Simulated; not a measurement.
The slab is Si(100) surface of dimers buckled in the p(2x2) pattern, one row of 4 dimers, 5 layers, bottom layer H-capped and fixed; cell 7.7 x 15.3 Å; about 6 Å thick over the host's atoms, 24 atoms held; the lower dihydride is canted and the layers over it are shifted sideways by a few tenths of an Å, alike in all states. The numbers are results of PBE-D3(BJ) (plane waves to 420 eV, PAW), not measurements. k mesh 2 x 1 x 1. The slab states were run without spin polarisation. A thicker slab, a larger cell or a denser mesh can move such energies by a tenth of an eV or more. All energies are electronic energies at 0 K, without vibrations.

End point of the saddle search for this step (that it has no second negative curvature is not shown): CH3OH dissociates at its O-H bond, O on Si and H on Si (intradimer). Atoms near the reaction:

```
atom    x (Å)   y (Å)   z (Å)
------  -----  ------  ------
Si(5)   1.053   6.460   6.403
Si(7)   4.694   6.296   6.423
Si(28)  1.627   8.313   7.742
Si(30)  4.003   8.320   7.399
Si(32)  1.050  10.173   6.399
Si(34)  4.690  10.326   6.409
C(a0)   5.027   7.665  10.039
O(a1)   4.074   8.352   9.197
H(a2)   6.035   8.014   9.779
H(a3)   2.788   8.232   9.213
H(a4)   4.804   7.928  11.079
H(a5)   4.958   6.578   9.891
```

Which atoms move along the unstable mode, and how sharp is the barrier?


```
atom        x      y  z (unit mode)
------  -----  -----  -------------
H(a3)   -0.86   0.04          -0.22
O(a1)    0.29   0.02          -0.07
Si(30)   0.14  -0.01           0.20
H(a2)    0.13  -0.05           0.08
```
The curvature along the mode is -7.6 eV/Å^2 (the overall sign of the mode vector is arbitrary, that of the curvature is not); the point lies 0.38 eV over the start, which is intact methanol already bound through its O to Si(30), not the free molecule.
